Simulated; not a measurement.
(AlN)10/(GaN)4 zinc blende (001) superlattice on SiC (AlN and GaN held in this type, which need not be the stable form)

A (001) superlattice of 10 double layers of AlN and 4 of GaN (both in the zinc blende type), in-plane lattice that of SiC; the cell holds Al10N14Ga4 (AlN and GaN held in this type, which need not be the stable form). Offsets are the edge of GaN less that of AlN.

Methods: PBE (plane waves to 420 eV, PAW); HSE06 (plane waves to 420 eV, PAW). Geometries and values that name no level are of the first. Spin–orbit coupling is left out; PBE gaps are too small against experiment. Its k-point mesh 8×8×1, Fermi–Dirac width 0.01 eV. HSE06 ran on meshes of its own (6×6×5, 6×6×4); its edges and gaps are taken over the mesh and over extra points off it, mostly where PBE has its edges.

- period = 31.56 Å
- in-plane lattice vector = 3.097 Å
- strain of bulk AlN held on this lattice, in plane and along the normal = -0.53 %, then +0.54 %
- strain of bulk GaN held on this lattice, in plane and along the normal = -3.71 %, then +3.67 %
- PBE gap of the superlattice over the mesh and listed points off it = 2.42 eV
- valence offset, GaN less AlN (PBE) = +0.90 eV
- conduction offset, GaN less AlN (PBE) = -0.74 eV
- alignment (PBE) = type I (straddling)
- valence offset, GaN less AlN (HSE06 edges on the PBE line-up) = +1.00 eV
- conduction offset, GaN less AlN (HSE06 edges on the PBE line-up) = -0.61 eV
- alignment (HSE06 edges on the PBE line-up) = type I (straddling)

```
CELL_PARAMETERS angstrom
      3.09705     0.00000     0.00000
      0.00000     3.09705     0.00000
      0.00000     0.00000    31.55854
ATOMIC_POSITIONS crystal
  Al 0.00000 0.00000 0.00063
  N  0.50000 0.00000 0.03565
  Al 0.50000 0.50000 0.07073
  N  0.00000 0.50000 0.10580
  Al 0.00000 0.00000 0.14086
  N  0.50000 0.00000 0.17593
  Al 0.50000 0.50000 0.21100
  N  0.00000 0.50000 0.24607
  Al 0.00000 0.00000 0.28114
  N  0.50000 0.00000 0.31621
  Al 0.50000 0.50000 0.35128
  N  0.00000 0.50000 0.38635
  Al 0.00000 0.00000 0.42142
  N  0.50000 0.00000 0.45648
  Al 0.50000 0.50000 0.49155
  N  0.00000 0.50000 0.52662
  Al 0.00000 0.00000 0.56169
  N  0.50000 0.00000 0.59676
  Al 0.50000 0.50000 0.63179
  N  0.00000 0.50000 0.66642
  Ga 0.00000 0.00000 0.70414
  N  0.50000 0.00000 0.74152
  Ga 0.50000 0.50000 0.77886
  N  0.00000 0.50000 0.81621
  Ga 0.00000 0.00000 0.85356
  N  0.50000 0.00000 0.89090
  Ga 0.50000 0.50000 0.92828
  N  0.00000 0.50000 0.96600
```
